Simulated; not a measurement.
Structures of equal composition on the (100) surface of germanium: 1 pair of surface atoms bonded, P on one of 2 surface atoms, no caps; 1 pair of surface atoms bonded, P on one of 2 atoms under the surface, no caps. The slabs share one bottom face, and each structure is named by its start. These are constructed structures in small cells; real faces may alloy, dewet or reconstruct in larger ones, and not all known structures of the face are among them. Fermi-Dirac smearing of 0.025 eV. Bottom of the slabs: built like the top, H on every dangling bond, free. Relaxed from the named starts with such symmetry as they have, on meshes of like density; energies extrapolated to zero smearing; spin only where a row says so; no spin-orbit coupling, no U. Brackets mark spin-polarised runs, whose order is one that fits the cell. Where a second, spin-polarised start was run, the lower counts.

Method: PBE (plane waves to 420 eV, PAW).

Rank these by energy per 1x1 cell (lowest first), as PBE gives it.

1 pair of surface atoms bonded, P on one of 2 surface atoms, no caps (0.000 eV [spin start, no net moment], no gap on the mesh), 1 pair of surface atoms bonded, P on one of 2 atoms under the surface, no caps (0.070 eV [spin start, no net moment], no gap on the mesh)
